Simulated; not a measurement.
For ZnS (P3m1, No. 156, 40 atoms in the cell; start mp-557418; a measured phase of this formula has another space group), PBEsol (PAW) gives:

```
Quantity                    Value
-------------------  ------------
lattice constant a        3.786 Å
lattice parameter c      61.915 Å
cohesive energy      3.30 eV/atom
band gap                  2.11 eV
```

Task: What does r²SCAN (plane waves, PAW) give for the same quantities?

Result: 
- lattice constant a: 3.809 Å (grows by 0.6 %)
- lattice parameter c: 62.295 Å (increases by 0.6 %)
- cohesive energy: 3.19 eV/atom (falls by 0.11 eV/atom)
- band gap: 2.72 eV (grows by 0.61 eV)

Changes are worked out from the printed values.

Unless a cell is named, each level is at its own relaxed cell.

Density-functional gaps are differences of (generalised) Kohn–Sham levels.

Caveats: the relaxation could not lower the start's symmetry, so the cell can be a saddle point above a distorted one (PBEsol, r²SCAN). The program's density-functional and Hartree–Fock values are scalar-relativistic unless marked +SOC, with PAW data made under PBE.

A start named mp-… is a Materials Project structure, which need not be a measured phase.
